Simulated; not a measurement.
Step 2 of the relaxation of In on the Ru site in hcp Ru, charge 0: positions (Å) and forces (eV/Å). All values below come from PBE, PAW (plane waves to 420 eV). 4×4×4 shifted k-points, no spin polarisation. The relaxation began from host sites. No random moves were made, so the site's symmetry is held.

```
48
Lattice="8.1642 0.0000 0.0000 0.0000 9.4272 0.0000 0.0000 0.0000 8.5861" Properties=species:S:1:pos:R:3:forces:R:3 pbc="T T T"
In     0.0000     1.5724     1.0733    0.0000   -0.0058    0.0000
Ru     0.0000     3.1957     3.3114    0.0000   -0.2676   -0.4931
Ru     1.4042     0.7630     3.3114   -0.2576    0.0956   -0.4702
Ru     1.4123     4.0076     1.0733   -0.2893   -0.4989    0.0000
Ru     0.0000     1.5724     5.3663    0.0000    0.0245    0.0000
Ru     0.0000     3.1957     7.4212    0.0000   -0.2676    0.4931
Ru     1.4042     0.7630     7.4212   -0.2576    0.0956    0.4702
Ru     1.3789     3.9468     5.3663    0.0784    0.0668    0.0000
Ru     0.0000     6.2900     1.0733    0.0000   -0.0606    0.0000
Ru     0.0000     7.8606     3.2296    0.0000    0.1390   -0.0304
Ru     1.3675     5.5177     3.2313   -0.0171   -0.2151    0.0080
Ru     1.4052     8.5554     1.0733   -0.3213    0.5681    0.0000
Ru     0.0000     6.2924     5.3663    0.0000    0.0778    0.0000
Ru     0.0000     7.8606     7.5031    0.0000    0.1390    0.0304
Ru     1.3675     5.5177     7.5014   -0.0171   -0.2151   -0.0080
Ru     1.3689     8.6178     5.3663   -0.0034   -0.1444    0.0000
Ru     2.8274     1.5708     1.0733   -0.9195    0.0010    0.0000
Ru     2.7244     3.1495     3.2311   -0.1286   -0.0678   -0.0485
Ru     4.0821     0.7702     3.2350    0.0000    0.2050   -0.0106
Ru     4.0821     3.9483     1.0733    0.0000   -0.5270    0.0000
Ru     2.7426     1.5760     5.3663    0.1300    0.0801    0.0000
Ru     2.7244     3.1495     7.5015   -0.1286   -0.0678    0.0485
Ru     4.0821     0.7702     7.4976    0.0000    0.2050    0.0106
Ru     4.0821     3.9259     5.3663    0.0000   -0.0632    0.0000
Ru     2.7075     6.2857     1.0733   -0.0165    0.0477    0.0000
Ru     2.7319     7.8362     3.2293   -0.1254    0.1487   -0.0133
Ru     4.0821     5.4973     3.2241    0.0000   -0.0664    0.0438
Ru     4.0821     8.6149     1.0733    0.0000    0.4551    0.0000
Ru     2.7283     6.2827     5.3663   -0.0204    0.0225    0.0000
Ru     2.7319     7.8362     7.5033   -0.1254    0.1487    0.0133
Ru     4.0821     5.4973     7.5085    0.0000   -0.0664   -0.0438
Ru     4.0821     8.6375     5.3663    0.0000   -0.0525    0.0000
Ru     5.3368     1.5708     1.0733    0.9195    0.0010    0.0000
Ru     5.4398     3.1495     3.2311    0.1286   -0.0678   -0.0485
Ru     6.7600     0.7630     3.3114    0.2576    0.0956   -0.4702
Ru     6.7519     4.0076     1.0733    0.2893   -0.4989    0.0000
Ru     5.4216     1.5760     5.3663   -0.1300    0.0801    0.0000
Ru     5.4398     3.1495     7.5015    0.1286   -0.0678    0.0485
Ru     6.7600     0.7630     7.4212    0.2576    0.0956    0.4702
Ru     6.7853     3.9468     5.3663   -0.0784    0.0668    0.0000
Ru     5.4567     6.2857     1.0733    0.0165    0.0477    0.0000
Ru     5.4323     7.8362     3.2293    0.1254    0.1487   -0.0133
Ru     6.7967     5.5177     3.2313    0.0171   -0.2151    0.0080
Ru     6.7590     8.5554     1.0733    0.3213    0.5681    0.0000
Ru     5.4359     6.2827     5.3663    0.0204    0.0225    0.0000
Ru     5.4323     7.8362     7.5033    0.1254    0.1487    0.0133
Ru     6.7967     5.5177     7.5014    0.0171   -0.2151   -0.0080
Ru     6.7953     8.6178     5.3663    0.0034   -0.1444    0.0000
```

The cell's energy here lies 0.16 eV above the relaxed end, reached after 5 steps.
